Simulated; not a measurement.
Starting structure for a constructed model of the (111)A surface of zinc-blende GaSb, Ga-terminated, 2x2 Ga adatom at T1 (bottom of the slab: 3 H on 4 bottom sites).

```yaml
crystal:
  lattice:
    - [8.78596, 0.00000, 0.00000]
    - [-4.39298, 7.60887, 0.00000]
    - [0.00000, 0.00000, 32.00000]
  atoms:
    - { symbol: Sb, position: [0.00000, 0.00000, 0.30567] }
    - { symbol: Sb, position: [0.50000, 0.00000, 0.30567] }
    - { symbol: Sb, position: [0.00000, 0.50000, 0.30567] }
    - { symbol: Sb, position: [0.50000, 0.50000, 0.30567] }
    - { symbol: Ga, position: [0.33333, 0.16667, 0.33369] }
    - { symbol: Ga, position: [0.83333, 0.16667, 0.33369] }
    - { symbol: Ga, position: [0.33333, 0.66667, 0.33369] }
    - { symbol: Ga, position: [0.83333, 0.66667, 0.33369] }
    - { symbol: Sb, position: [0.33333, 0.16667, 0.41776] }
    - { symbol: Sb, position: [0.83333, 0.16667, 0.41776] }
    - { symbol: Sb, position: [0.33333, 0.66667, 0.41776] }
    - { symbol: Sb, position: [0.83333, 0.66667, 0.41776] }
    - { symbol: Ga, position: [0.16667, 0.33333, 0.44578] }
    - { symbol: Ga, position: [0.66667, 0.33333, 0.44578] }
    - { symbol: Ga, position: [0.16667, 0.83333, 0.44578] }
    - { symbol: Ga, position: [0.66667, 0.83333, 0.44578] }
    - { symbol: Sb, position: [0.16667, 0.33333, 0.52985] }
    - { symbol: Sb, position: [0.66667, 0.33333, 0.52985] }
    - { symbol: Sb, position: [0.16667, 0.83333, 0.52985] }
    - { symbol: Sb, position: [0.66667, 0.83333, 0.52985] }
    - { symbol: Ga, position: [0.00000, 0.00000, 0.55787] }
    - { symbol: Ga, position: [0.50000, 0.00000, 0.55787] }
    - { symbol: Ga, position: [0.00000, 0.50000, 0.55787] }
    - { symbol: Ga, position: [0.50000, 0.50000, 0.55787] }
    - { symbol: Sb, position: [0.00000, 0.00000, 0.64194] }
    - { symbol: Sb, position: [0.50000, 0.00000, 0.64194] }
    - { symbol: Sb, position: [0.00000, 0.50000, 0.64194] }
    - { symbol: Sb, position: [0.50000, 0.50000, 0.64194] }
    - { symbol: Ga, position: [0.33333, 0.16667, 0.66996] }
    - { symbol: Ga, position: [0.83333, 0.16667, 0.66996] }
    - { symbol: Ga, position: [0.33333, 0.66667, 0.66996] }
    - { symbol: Ga, position: [0.83333, 0.66667, 0.66996] }
    - { symbol: H, position: [0.00000, 0.00000, 0.25067] }
    - { symbol: H, position: [0.50000, 0.00000, 0.25067] }
    - { symbol: H, position: [0.00000, 0.50000, 0.25067] }
    - { symbol: Ga, position: [0.33333, 0.16667, 0.74933] }
```

Computed with PBE (plane waves to 420 eV, PAW).

Slab: 36 atoms, 16.0 Å thick at the start with caps and adatoms; k 3x3x1, smearing 0.025 eV, dipole-corrected; 8 atoms held, the rest relaxed; symmetry of the start imposed; no spin (no spin-polarised run to compare, though such a face may carry moments), no spin-orbit, no U. Held atoms (counted from 1): 9, 10, 11, 12, 13, 14, 15, 16.

Problem. Which atoms move most when this structure relaxes, how far, and what energy is gained?

Solution. the energy falls by 0.77 eV. It is one candidate, not shown to be the stable structure of the face. Moves over a fifth of the largest (Å, atoms counted from 1):

```csv
atom,Δx,Δy,Δz
Ga30,0.00,-0.04,-0.69
Ga36,0.00,0.03,0.41
Sb4,0.00,0.00,-0.39
Ga29,0.00,0.01,0.33
H33,-0.02,0.01,0.22
H34,0.02,0.01,0.22
H35,0.00,-0.02,0.23
Sb1,0.04,-0.02,0.18
Sb2,-0.04,-0.02,0.18
Sb3,0.00,0.03,0.19
Ga5,0.00,0.19,0.00
Ga7,0.17,-0.10,0.00
Ga8,-0.17,-0.10,0.00
```

Path of the relaxation:

```
step  E − E_final (eV)
----  ----------------
1                0.770
2                0.360
4                0.108
5                0.076
6                0.042
7                0.022
10               0.002
11               0.000
```
